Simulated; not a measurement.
# monoclinic HfO2 (1 0 0) on silicon (0 0 1) (film strained to the substrate, faces as cut)

A periodic stack without vacuum, monoclinic HfO2 (1 0 0) on silicon (0 0 1) (film strained to the substrate, faces as cut): substrate slab Si24, film Hf8O20, surface cells [[0, -1], [2, 1]] and [[0, 1], [-1, 0]], film strained by +2.2 and +5.0 %, faces Si/Si and O/O as cut (like faces can put a slab off its formula).

The start was prepared with a machine-learned potential, and the result is one local minimum, with the in-plane cell held and forces under 0.04 eV/Å; the film can end far from its bulk form.

Level used: PBE (plane waves to 420 eV, PAW). Scalar-relativistic, without spin–orbit coupling; PBE gaps are too small against experiment. Its k-point mesh 4×4×1, Fermi–Dirac width 0.05 eV.

- interface area: 29.9 Å²
- period: 27.89 Å
- gaps between the outermost planes at the two interfaces: 0.15 and 0.53 Å
- O–Si contacts across the interfaces within 1.22 times the sum of covalent radii: 9, mean 1.73 Å
- Hf–Si contacts across the interfaces within 1.22 times the sum of covalent radii: 4, mean 3.09 Å
- Fermi level over the substrate's valence edge (PBE): +0.43 eV
- valence offset, film less substrate (PBE, at the middle of a substrate layer that carries a field): -2.30 eV
- conduction offset (PBE, at the middle of a substrate layer that carries a field): +1.05 eV
- spin-polarised check at this geometry: falls back to no moment
- slope of the mean potential energy in the substrate: +5.3 MV/cm × e
- levels of the stack inside the substrate's PBE gap at the listed points (of the film's bands or of the interfaces): 1

```
CELL_PARAMETERS angstrom
      5.46994    -0.00037     0.02609
     -0.00022     5.46885     0.13785
      1.50506     3.00992    27.97898
ATOMIC_POSITIONS crystal
  Si 0.93034 0.06166 0.07121
  Si 0.41884 0.58050 0.07274
  Si 0.23712 0.31143 0.02615
  Si 0.64616 0.89342 0.02326
  Si 0.39582 0.00638 0.16901
  Si 0.88988 0.49764 0.17146
  Si 0.66504 0.29077 0.11954
  Si 0.15066 0.78043 0.12305
  Si 0.86460 0.93350 0.26807
  Si 0.36279 0.43757 0.26831
  Si 0.13049 0.21743 0.21936
  Si 0.62620 0.72034 0.21899
  Si 0.33414 0.87128 0.36691
  Si 0.83469 0.36619 0.36554
  Si 0.59872 0.15161 0.31668
  Si 0.09925 0.65282 0.31771
  Si 0.80347 0.79565 0.46402
  Si 0.30479 0.30875 0.46440
  Si 0.06558 0.08799 0.41609
  Si 0.57223 0.58171 0.41427
  Si 0.25378 0.77804 0.57540
  Si 0.81133 0.21883 0.55152
  Si 0.53020 0.00883 0.51181
  Si 0.06333 0.54508 0.51519
  Hf 0.63506 0.34886 0.74750
  Hf 0.34403 0.34381 0.64961
  Hf 0.79762 0.90148 0.64664
  Hf 0.12939 0.77532 0.74270
  O  0.81081 0.65448 0.70722
  O  0.12239 0.03285 0.67724
  O  0.62266 0.15562 0.68898
  O  0.32140 0.51108 0.70922
  O  0.02631 0.01859 0.58091
  O  0.07671 0.59360 0.62065
  O  0.50581 0.72022 0.61367
  O  0.62558 0.22739 0.60114
  Hf 0.38144 0.21902 0.92147
  Hf 0.12198 0.21051 0.82193
  Hf 0.62540 0.78590 0.82939
  Hf 0.96181 0.67220 0.92394
  O  0.62602 0.54289 0.89243
  O  0.94681 0.90407 0.86055
  O  0.45654 0.07139 0.85839
  O  0.11897 0.38850 0.88363
  O  0.85481 0.04311 0.77588
  O  0.90575 0.51569 0.79259
  O  0.40466 0.53709 0.79503
  O  0.34535 0.03032 0.77404
  O  0.47918 0.14949 0.00412
  O  0.72466 0.79331 0.97311
  O  0.14313 0.41198 0.97265
  O  0.20270 0.91162 0.94082
```
